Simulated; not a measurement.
Functionals compared on NH2 on the 1x1 (0001) surface of hexagonal WC (cut with top plane W), one in a 2x2 cell, started at the site 'bridge W-W (span 2.9 Å)', in the program (plane waves, PAW). The structure was relaxed with PBE; the other rows are single points on it, each with its references at the same level. Cutoff 420 eV (500 eV for r2SCAN).

Host crystal: hexagonal WC, a metal or without a clear band gap (PBE).

Slab: 31 atoms, 8.4 Å thick at the start under the adsorbate (thin: gaps and levels are the slab's own); k 6x6x1, smearing 0.1 eV, dipole-corrected; 12 atoms held, the rest relaxed; no symmetry held; no spin, no spin-orbit, no U, no dispersion correction. At the end it is bonded to 3 W. In PBE it is, or lies within 0.03 eV of, the lowest of the starts that converged. These notes are the PBE run's. Adsorption energies are against NH3(g) − ½ H2(g). A negative adsorption energy means that the adsorbate is more stable on the surface than in its reference.

```csv
functional,adsorption energy (eV),work function of the top face (eV),change of the work function (eV),rough cost of the single point
PBE,-0.92,3.19,-1.71,–
RPBE,-0.60,3.08,-1.70,around 4 core-minutes (rough)
r2SCAN,-1.19,3.20,-1.87,about 9 core-minutes (a rough figure)
```

The program is an electronic-structure code.
